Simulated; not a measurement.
H on the 1x1 (001) surface of tetragonal MoSi2 (cut with top plane Si), one in a 2x2 cell: adsorption energies (eV for each) against ½ H2(g) (plane waves, PAW). Structures relaxed with PBE; the other functionals are single points on them, with slab and gas at the same level. No dispersion, zero-point or thermal terms. Rows are starts at which the adsorbate stayed.

Host crystal: tetragonal MoSi2, a metal or without a clear band gap (PBE).

Model: 25-atom slab, 6.3 Å thick at the start under the adsorbate (thin: gaps and levels are the slab's own), 5x5x1 mesh, Fermi-Dirac 0.1 eV, dipole correction, 12 atoms held, the rest relaxed; each run with such symmetry as its start has; no spin, no spin-orbit, no U, no dispersion correction.

```
site                         PBE   RPBE
-------------------------  -----  -----
top Si                     -0.49  -0.44
over Mo at depth 1.2 Å      0.25   0.39
bridge Si-Si (span 3.2 Å)   0.54   0.61
```

RPBE moves the energies by 0.09 eV on average against PBE and puts 'top Si' lowest, as PBE does.

The program is a first-principles code.
